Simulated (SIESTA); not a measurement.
**Input and output of a self-consistent single point for SiC (F-43m, 2 atoms in the cell) (SIESTA)**

Level of theory: LDA PW92, numerical atomic orbitals TZP, PseudoDojo LDA standard norm-conserving potentials (rewritten from UPF to PSML) (SIESTA).

This input was run:

```
# files in the folder: Si.psml C.psml (PseudoDojo LDA standard)
SystemName  SiC
SystemLabel SiC

NumberOfAtoms                2
NumberOfSpecies              2
%block ChemicalSpeciesLabel
  1 14 Si
  2 6 C
%endblock ChemicalSpeciesLabel
LatticeConstant              1.0 Bohr
%block LatticeVectors
     0.000000000    4.108988360    4.108988360
     4.108988360    0.000000000    4.108988360
     4.108988360    4.108988360    0.000000000
%endblock LatticeVectors
AtomicCoordinatesFormat      Bohr
%block AtomicCoordinatesAndAtomicSpecies
     2.054494180    2.054494180    2.054494180  1
     0.000000000    0.000000000    0.000000000  2
%endblock AtomicCoordinatesAndAtomicSpecies

XC.functional                LDA
XC.authors                   PW92
PAO.BasisSize                TZP
PAO.EnergyShift              0.01 Ry
MeshCutoff                   300 Ry
%block kgrid.MonkhorstPack
    9   0   0  0.0
    0   9   0  0.0
    0   0   9  0.0
%endblock kgrid.MonkhorstPack
OccupationFunction           FD
ElectronicTemperature        10 K

MaxSCFIterations             150
SCF.Mixer.Method             Pulay
SCF.Mixer.Weight             0.2
SCF.Mixer.History            8
SCF.DM.Tolerance             1.0E-04
Diag.ParallelOverK           true
WriteForces                  true
```

Output, abridged:

```
reinit: Reading from file input.fdf

reinit: System Name: SiC
reinit: System Label: SiC

coor:   Atomic-coordinates input format  =     Cartesian coordinates
coor:                                            (in Bohr units)

siesta: Atomic coordinates (Bohr) and species
siesta:      2.05449   2.05449   2.05449  1        1
siesta:      0.00000   0.00000   0.00000  2        2

siesta: System type = bulk

initatomlists: Number of atoms, orbitals, and projectors:      2    34    26

siesta: ******************** Simulation parameters ****************************
redata: Spin configuration                          = none
redata: Time-Reversal Symmetry                      = T
redata: Number of Atomic Species                    =        2
redata: Mesh Cutoff                                 =   300.0000 Ry
redata: Net charge of the system                    =     0.0000 |e|
redata: Min. number of SCF Iter                     =        0
redata: Max. number of SCF Iter                     =      150
redata: SCF convergence failure will abort job
redata: SCF mix quantity                            = Hamiltonian
redata: Mix DM or H after convergence               =   F
redata: Recompute H after scf cycle                 =   F
redata: Mix DM in first SCF step                    =   T
redata: No kicks to SCF
redata: DM Mixing Weight for Kicks                  =     0.5000
redata: Require Harris convergence for SCF          =   F
redata: Harris energy tolerance for SCF             =     0.000100 eV
redata: Require DM convergence for SCF              =   T
redata: DM tolerance for SCF                        =     0.000100
redata: Require EDM convergence for SCF             =   F
redata: EDM tolerance for SCF                       =     0.001000 eV
redata: Require H convergence for SCF               =   T
redata: Hamiltonian tolerance for SCF               =     0.001000 eV
redata: Require (free) Energy convergence for SCF   =   F
redata: (free) Energy tolerance for SCF             =     0.000100 eV
redata: Using DFT-D3 dispersion                     =   F
redata: Using Saved Data (generic)                  =   F
redata: Method of Calculation                       = Diagonalization
redata: Electronic Temperature                      =    10.0000 K
redata: Number of TDED substeps                     =        3
redata: Dynamics option                             = Single-point calculation
redata: Save all siesta data in one NC              =   F
redata: ***********************************************************************

%block SCF.Mixers
  Pulay
%endblock SCF.Mixers

%block SCF.Mixer.Pulay
  # Mixing method
  method pulay
  variant stable

  # Mixing options
  weight 0.2000
  weight.linear 0.2000
  history 8
%endblock SCF.Mixer.Pulay

DM_history_depth set to one: no extrapolation allowed by default for geometry relaxation
Size of DM history Fstack: 1
Total number of electrons:     8.000000
Total ionic charge:     8.000000

* ProcessorY, Blocksize:    1  35

* Orbital distribution balance (max,min):    34    34

 Kpoints in:          405 . Kpoints trimmed:          365

siesta: k-grid: Number of k-points = 365
siesta: k-points from Monkhorst-Pack grid
siesta: k-cutoff (effective) =    13.838 Ang
siesta: k-point supercell and displacements
siesta: k-grid:     9     0     0      0.000
siesta: k-grid:     0     9     0      0.000
siesta: k-grid:     0     0     9      0.000

diag: Algorithm                                     = D&C
diag: Parallel over k                               =   F
diag: Use parallel 2D distribution                  =   F
diag: Parallel block-size                           = 35
diag: Parallel distribution                         =     1 x     1
diag: Used triangular part                          = Lower
diag: Absolute tolerance                            =  0.100E-15
diag: Orthogonalization factor                      =  0.100E-05
diag: Memory factor                                 =  1.0000

superc: Internal auxiliary supercell:     5 x     5 x     5  =     125
superc: Number of atoms, orbitals, and projectors:    250   4250   3250

                        Single-point calculation

superc: Internal auxiliary supercell:     5 x     5 x     5  =     125
superc: Number of atoms, orbitals, and projectors:    250   4250   3250

outcell: Unit cell vectors (Ang):
        0.000000    2.174383    2.174383
        2.174383    0.000000    2.174383
        2.174383    2.174383    0.000000

outcell: Cell vector modules (Ang)   :    3.075042    3.075042    3.075042
outcell: Cell angles (23,13,12) (deg):     60.0000     60.0000     60.0000
outcell: Cell volume (Ang**3)        :     20.5607
new_DM -- step:     1
Initializing Density Matrix...

Attempting to read DM from file... Failed...
DM filled with atomic data:

InitMesh: MESH = 30 x 30 x 30 = 27000
InitMesh: Mesh cutoff (required, used) =   300.000   394.579 Ry

stepf: Fermi-Dirac step function

        iscf     Eharris(eV)        E_KS(eV)     FreeEng(eV)     dDmax    Ef(eV) dHmax(eV)
   scf:    1     -271.019186     -278.830943     -278.830943  1.940208 -5.251714  5.614442
   scf:    2     -281.028122     -280.042338     -280.042338  0.067665 -4.814599  2.956114
   scf:    3     -280.666526     -280.487219     -280.487219  0.083888 -6.087769  0.113276
   scf:    4     -280.489151     -280.488322     -280.488322  0.012351 -6.031030  0.086002
   scf:    5     -280.488865     -280.488680     -280.488680  0.002149 -6.044938  0.010343
   scf:    6     -280.488693     -280.488687     -280.488687  0.000849 -6.047680  0.000931
   scf:    7     -280.488687     -280.488687     -280.488687  0.000013 -6.047758  0.000674

SCF Convergence by DM+H criterion
max |DM_out - DM_in|         :     0.0000130881
max |H_out - H_in|      (eV) :     0.0006736082
SCF cycle converged after 7 iterations

Using DM_out to compute the final energy and forces

siesta: E_KS(eV) =             -280.4887

siesta: E_KS - E_eggbox =      -280.4887

siesta: Atomic forces (eV/Ang):
     1    0.000000    0.000000    0.000000
     2    0.000000    0.000000    0.000000
   Tot    0.000000    0.000000    0.000000
   Max    0.000000
   Res    0.000000    sqrt( Sum f_i^2 / 3N )
   Max    0.000000    constrained

Stress tensor Voigt[x,y,z,yz,xz,xy] (kbar):       14.31       14.31       14.31       -0.00       -0.00       -0.00
(Free)E + p*V (eV/cell)     -280.6723
Target enthalpy (eV/cell)     -280.4887

siesta: Program's energy decomposition (eV):
siesta: Ebs     =       -97.139402
siesta: Eions   =       511.338164
siesta: Ena     =       165.877908
siesta: Ekin    =       159.866190
siesta: Enl     =         9.921053
siesta: Eso     =         0.000000
siesta: Edftu   =         0.000000
siesta: DEna    =        -2.828949
siesta: DUscf   =         0.939712
siesta: DUext   =         0.000000
siesta: Ex      =       -89.514903
siesta: Ec      =       -13.411533
siesta: Exc     =      -102.926437
siesta: Eharris =      -280.488687
siesta: Etot    =      -280.488687
siesta: FreeEng =      -280.488687

siesta: Stress tensor (static) (eV/Ang**3):
siesta:     0.008932   -0.000000   -0.000000
siesta:    -0.000000    0.008932   -0.000000
siesta:    -0.000000   -0.000000    0.008932

siesta: Cell volume =         20.560711 Ang**3

siesta: Pressure (static):
siesta:                Solid            Molecule  Units
siesta:          -0.00009728         -0.00009728  Ry/Bohr**3
siesta:          -0.00893192         -0.00893192  eV/Ang**3
siesta:         -14.31050874        -14.31050875  kBar
```

The run converged in 7 iterations.

The starting cell comes from a database of computed structures (which also holds hypothetical and non-ambient phases and stackings), without a prior relaxation at this level. Its lattice was rescaled by a random factor within 2.5 % of one. Values carry the incompleteness of an atom-centred basis.

Cost on one core of a shared machine: roughly 50 s.
